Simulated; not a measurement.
Take PbSe in the rock salt structure (space group Fm-3m, No. 225; a = 6.218 Å) as the base. Axes: x, y, z lie along the cube axes.

All numbers come from PBE (PAW; 420 eV plane waves; scalar-relativistic without spin-orbit coupling), earlier PAW set.

For the base:

```
Item        Value
--------  -------
Band gap  0.44 eV
```

The change: a free-standing slab of 5 layers (10 atoms, 2 a layer) is cut normal to the z axis, with 15 Å of vacuum and the in-plane cell held at bulk.

Q: Predict the new excess energy per area of both faces, band gap, change of the spacing d23 from its bulk value of 3.109 Å, gap character and change of the spacing d12 from its bulk value of 3.109 Å.

A: The excess energy per area of both faces (slab less bulk energy over the cell's area: twice a surface energy) amounts to 0.38 J/m²; the band gap goes up by 0.34 eV, from 0.44 eV to 0.78 eV; the change of the spacing d23 from its bulk value of 3.109 Å amounts to +2.0 %; the gap character is direct at X; the change of the spacing d12 from its bulk value of 3.109 Å is -5.3 %.

The excess energy carries the mismatch between the slab's and the bulk's meshes. With Pb present, leaving out spin-orbit coupling can change the band edges. Whether these cells are dynamically stable was not tested. Labels are those of the standard path for the cell's own space group.
